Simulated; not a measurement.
The reference is TiTe₂ in the CdI2 type structure (space group P-3m1, No. 164; layered, stacked along the Cartesian z axis).

```yaml
crystal:
  lattice:
    - [3.61775, 0.00000, 0.00000]
    - [-1.80888, 3.13307, 0.00000]
    - [0.00000, 0.00000, 6.22483]
  atoms:
    - { symbol: Ti, position: [0.00000, 0.00000, 0.00000] }
    - { symbol: Te, position: [0.33333, 0.66667, 0.27789] }
    - { symbol: Te, position: [0.66667, 0.33333, 0.72211] }
```

The values are results of PBEsol-D3(BJ) (PAW; 420 eV plane waves; without spin-orbit coupling), not measurements.

Base values:

```
Item          Value
-------  ----------
Density  7.13 g/cm³
```

It is then changed as follows: the layers are restacked (one layer a cell, next layer shifted by a/√3 the other way, start R-3m; a/√3 is a third of the long diagonal of a hexagonal layer's cell, and shifts in brackets are in units of the in-plane vectors) and relaxed.

Starting cell:

```yaml
crystal:
  lattice:
    - [-3.61775, 0.00000, 0.00000]
    - [-1.80888, -3.13307, 0.00000]
    - [-1.80888, -1.04436, 6.22483]
  atoms:
    - { symbol: Te, position: [0.33333, 0.33333, 0.00000] }
    - { symbol: Ti, position: [0.90737, 0.90737, 0.27789] }
    - { symbol: Te, position: [0.48141, 0.48141, 0.55577] }
```

Q: Estimate the effect on the layer repeat distance, density and energy relative to the base.

A: The layer repeat distance amounts to 7.07 Å; the density decreases by 0.78 g/cm³, from 7.13 g/cm³ to 6.35 g/cm³; the energy increases by 0.10 eV/atom (to 0.01 eV only: unlike meshes or grids).

Whether these cells are dynamically stable was not tested. All final runs are without spin polarisation.
